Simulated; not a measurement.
## SiS2 (space group Ibam, No. 72; made of chains)

Space group Ibam (No. 72); a = 6.366 Å, b = 11.113 Å, c = 5.593 Å, α = β = γ = 90.00°

```csv
atom,site,symmetry,x,y,z
S,8j,..m,0.1815,0.1037,0.0000
Si,4a,222,0.0000,0.0000,0.2500
```
(The calculation used a cell of 6 atoms; values per cell refer to that cell.)

Level of theory: Kohn–Sham DFT with the PBE functional, run with PAW and 420 eV plane waves, spin-orbit coupling left out. k-mesh 8×8×8 (Γ-centred); smearing 0.05 eV (Fermi–Dirac).

| Item | Result |
|---|---|
| Volume per atom | 32.97 Å³ |
| Density | 1.55 g/cm³ |
| Band gap | 3.10 eV, indirect, from a point between Σ₀ and Γ → G₀–X (25 % along) |
| Electron mass | 1.3 mₑ along a, 1.4 mₑ along b, 0.80 mₑ along c |
| Total energy | -813.992 eV/atom (σ→0; compares only within this code and set-up) |

Masses are band curvatures over ±0.01 Å⁻¹ around the edge. Whether these cells are dynamically stable was not tested. No dispersion term is included, though the crystal is made of layers, chains or molecules, so its spacings can come out too wide.
